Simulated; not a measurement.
Step 1 of the relaxation of Li interstitial in zinc-blende GaAs, charge +1: positions (Å) and forces (eV/Å). Computed with PBE, PAW (plane waves to 420 eV). 2×2×2 shifted k-points, no spin polarisation. The relaxation began from host sites, with small random moves. Other starts of this defect can end lower.

```
65
Lattice="11.4913 0.0000 0.0000 0.0000 0.0000 -11.4913 0.0000 11.4913 0.0000" Properties=species:S:1:pos:R:3:forces:R:3 pbc="T T T"
Ga     0.0408    -0.0062    -0.0436   -0.6035   -0.8400    1.0403
Ga    -0.0535     2.8868    -2.8496   -0.1681    0.2066   -0.6890
Ga     2.8724     2.9276    -0.0244    0.5775    0.0664    1.1566
Ga     2.8193     0.0166    -2.8513    1.3003   -0.5714   -0.8751
As     1.4271     4.3008    -1.3778   -0.1639    0.2000   -0.6874
As     1.4705     1.3968    -4.3387   -0.5667    0.5146    0.3217
As     4.2775     1.4871    -1.4312    0.1655   -0.3966   -0.0576
As     4.3101     4.3096    -4.3003   -0.0662   -0.0092   -0.0944
Ga     0.0006     5.7478    -0.0087   -0.2417    0.1569    0.4026
Ga     0.0076     8.6216    -2.8766   -0.3220   -0.1000   -0.1696
Ga     2.8804     8.6226    -0.0025    0.1141   -0.0680    0.0990
Ga     2.8661     5.7419    -2.8682    0.0631   -0.0243   -0.0850
As     1.4641    10.0544    -1.4896   -0.2203   -0.2025    0.4833
As     1.4290     7.1843    -4.3047    0.0128   -0.1075    0.0023
As     4.3089     7.1791    -1.4449   -0.0791    0.0006    0.0605
As     4.3020    10.0600    -4.3108   -0.0893    0.0772    0.2551
Ga    -0.0074    -0.0049    -5.7443   -0.1005   -0.1235   -0.1624
Ga    -0.0082     2.8692    -8.6182   -0.0231    0.0431   -0.0052
Ga     2.8706     2.8642    -5.7471    0.1985    0.2551   -0.0488
Ga     2.8660     0.0053    -8.6208    0.4475   -0.3493    0.2274
As     1.4365     4.3110    -7.1909   -0.0570   -0.1024    0.1027
As     1.4609     1.3980   -10.0159   -0.2373    0.5401   -0.6364
As     4.3107     1.4417    -7.1750   -0.0260   -0.0622   -0.0810
As     4.3083     4.3008   -10.0579   -0.0080    0.1677    0.0195
Ga    -0.0081     5.7461    -5.7495    0.0928   -0.0191    0.0155
Ga    -0.0077     8.6201    -8.6141    0.0585    0.0065    0.0125
Ga     2.8646     8.6149    -5.7459    0.0758    0.0477    0.0320
Ga     2.8645     5.7458    -8.6218    0.1476    0.0288    0.0146
As     1.4449    10.0579    -7.1824   -0.1330   -0.0172    0.0006
As     1.4412     7.1876   -10.0496   -0.0995    0.0171   -0.1511
As     4.3030     7.1860    -7.1769    0.0281   -0.0473   -0.0899
As     4.3140    10.0544   -10.0625   -0.0715    0.0589    0.0854
Ga     5.7441     0.0048     0.0074   -0.0952   -0.0085   -0.0119
Ga     5.7487     2.8810    -2.8707    0.0067    0.0297   -0.2094
Ga     8.6126     2.8788    -0.0034   -0.0014   -0.0374    0.1537
Ga     8.6129    -0.0070    -2.8725   -0.1194   -0.1797   -0.2187
As     7.1786     4.3014    -1.4390    0.0634    0.0649   -0.0034
As     7.1841     1.4357    -4.3180   -0.0076    0.0440    0.1942
As    10.0487     1.3794    -1.4188   -0.0330    0.4546   -0.0695
As    10.0565     4.3041    -4.3020   -0.0383    0.0791   -0.0430
Ga     5.7400     5.7472    -0.0068    0.0504    0.0098    0.0903
Ga     5.7499     8.6140    -2.8663   -0.0602    0.1230   -0.0961
Ga     8.6122     8.6134     0.0039    0.0551    0.0792    0.0377
Ga     8.6146     5.7460    -2.8809   -0.0449    0.0327    0.0362
As     7.1801    10.0589    -1.4286   -0.0402    0.0125   -0.0476
As     7.1779     7.1897    -4.3068    0.0660   -0.0508   -0.0620
As    10.0482     7.1803    -1.4307    0.1116    0.0442   -0.1129
As    10.0496    10.0597    -4.3147    0.0717   -0.0392    0.1034
Ga     5.7450     0.0015    -5.7368   -0.0136   -0.0874   -0.0948
Ga     5.7397     2.8784    -8.6147    0.1007   -0.0958   -0.0040
Ga     8.6160     2.8806    -5.7418    0.0245   -0.0875   -0.0458
Ga     8.6251     0.0060    -8.6187   -0.0517   -0.1290   -0.0302
As     7.1898     4.3112    -7.1780   -0.0864    0.0119   -0.0371
As     7.1833     1.4276   -10.0563   -0.0255    0.1546    0.0079
As    10.0481     1.4389    -7.1874    0.0799    0.0220    0.1362
As    10.0523     4.3006   -10.0550    0.0574    0.0667   -0.0652
Ga     5.7485     5.7489    -5.7536   -0.0412    0.0198    0.0694
Ga     5.7511     8.6231    -8.6130   -0.0675   -0.0832   -0.0549
Ga     8.6272     8.6207    -5.7458   -0.1239   -0.0297   -0.0394
Ga     8.6220     5.7443    -8.6103   -0.0586    0.0185   -0.1111
As     7.1777    10.0505    -7.1886    0.1004    0.1020    0.0902
As     7.1849     7.1887   -10.0602   -0.0652   -0.1409    0.0904
As    10.0515     7.1740    -7.1800    0.0192    0.0704    0.0050
As    10.0614    10.0518   -10.0603    0.1146    0.1350   -0.1607
Li     1.4125     1.4914    -1.4379    0.0470    0.0474    0.0043
```

The cell's energy here lies 0.53 eV above the relaxed end, reached after 4 steps.
